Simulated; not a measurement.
Input and output of a self-consistent single point for SbAs (R3m, 2 atoms in the cell) (unnamed code).

Computed with LDA (PW92), default PAW files made with PBE (plane waves; the unnamed code).

```xyz
2
Lattice="2.0266 1.1701 3.7054 -2.0266 1.1701 3.7054 0.0000 -2.3401 3.7054" Properties=species:S:1:pos:R:3 pbc="T T T"
Sb     0.0000     0.0000     2.5968
As     0.0000     0.0000     8.5695
```

Reference input (self-consistent single point, DFT, LDA (PW92), plane waves, default PAW files made with PBE): basis.ecutwfc = 420 eV; kpoints.mp_grid.grid = 10 10 10; hamiltonian.xc = lda; hamiltonian.pseudopotentials = {kind: paw} (the program's default PAW files); scf.occupations.method = fermi_dirac; scf.occupations.width = 0.1 eV. This run's input differs from it in these lines:

Unnamed-code input:
```diff
@@ -12,3 +12,3 @@
 kpoints:
-  mp_grid: { grid: [10, 10, 10] }
+  mp_grid: { grid: [18, 18, 18] }
 hamiltonian:
@@ -17,3 +17,3 @@
 scf:
-  occupations: { method: fermi_dirac, width: 0.1 }
+  occupations: { method: tetrahedron }
 output:
```

The program printed (abridged):

```
SCF iter   1: F=—  HF=-11109.466637 eV  |F-HF|=—  |Δ(HF+E_count)|=         —  Δρ=5.78e-3  dr2=1.08e-2  ethr=1.77e-3  ⟨swp⟩=6.3  Hψ=57370  notcnv=0
all-band conjugate gradients solve this SCF's bands
preconditioner: auto → Kerker (q_TF=auto, 2.484 Å⁻¹)
SCF iter   2: F=—  HF=-11109.462441 eV  |F-HF|=—  |Δ(HF+E_count)|=   4.20e-3  Δρ=3.26e-3  dr2=3.33e-3  ethr=3.61e-5  ⟨swp⟩=2.0  Hψ=19603  notcnv=0
SCF iter   3: F=—  HF=-11109.461366 eV  |F-HF|=—  |Δ(HF+E_count)|=   1.08e-3  Δρ=4.75e-4  dr2=1.91e-4  ethr=1.11e-5  ⟨swp⟩=2.1  Hψ=17036  notcnv=0
   [... lines left out ...]
SCF iter   6: F=—  HF=-11109.461291 eV  |F-HF|=—  |Δ(HF+E_count)|=   8.92e-7  Δρ=2.54e-5  dr2=5.82e-7  ethr=6.19e-9  ⟨swp⟩=2.0  Hψ=22040  notcnv=0
SCF iter   7: F=-11109.461291 eV  HF=-11109.461291 eV  |F-HF|=2.14e-8  |Δ(HF+E_count)|=   3.66e-7  Δρ=9.44e-6  dr2=8.63e-8  ethr=3.33e-10  ⟨swp⟩=3.0  Hψ=47099  notcnv=0
the band table was not solved further: it holds the bands as the self-consistency loop left them (on a frozen-density pass, as that pass's own solve left …
SCF 1 converged in 7 iterations: F = -11109.461291 eV  dr2 = 8.63e-8
Stability not checked (fill_not_monotonic)
Free energy (F): -11109.461291 eV
Internal energy: -11109.461291 eV  (E = F + TS)
E sigma→0 (E₀):  -11109.461291 eV
Fermi energy:    9.648949 eV
--- Forces (eV/Å), atoms counted from 1 ---
  atom   1  Sb    -0.00000000    -0.00000001    -0.23596750
  atom   2  As     0.00000000     0.00000001     0.23597106
--- Stress (GPa, compression-positive) ---
       -2.880049      -0.000000       0.000000
        0.000000      -2.880049      -0.000000
        0.000000      -0.000000      -4.224229
  P = ⅓ Tr σ = -3.3281 GPa (-33.281 kbar)
  The stress holds the Pulay correction. Without it, at fixed plane waves, as pw.x and ABINIT print it: P = -3.3631 GPa
```

The run converged in 7 iterations. Against the reference run the free energy goes up by 5.2 meV/atom (nearly all of it the smearing's entropy term, -5.0 meV/atom in the reference run, which tetrahedron occupations don't have), the pressure hardly changes (-3.41 to -3.33 GPa) and the largest force goes from 0.207 to 0.236 eV/Å. With partly filled bands, forces and stress under tetrahedron occupations need not agree with the slope of the energy, so the change in force is not a pure effect of the denser mesh; a smearing scheme is the safer choice for forces.

The starting cell comes from a database of computed structures (which also holds hypothetical and non-ambient phases and stackings), without a prior relaxation at this level. Its lattice was rescaled by up to half a per cent. One atom was moved a little off its site on purpose. With a pressure of about -3 GPa the cell is away from its equilibrium volume at this level. The unnamed code's pressure includes its estimate of the finite-basis (Pulay) stress. The run gives no clean gap (levels at the Fermi energy touch, overlap or are partly filled on this mesh), which alone does not show that the compound is a metal.

Cost on one core of a shared machine: roughly 50 s.
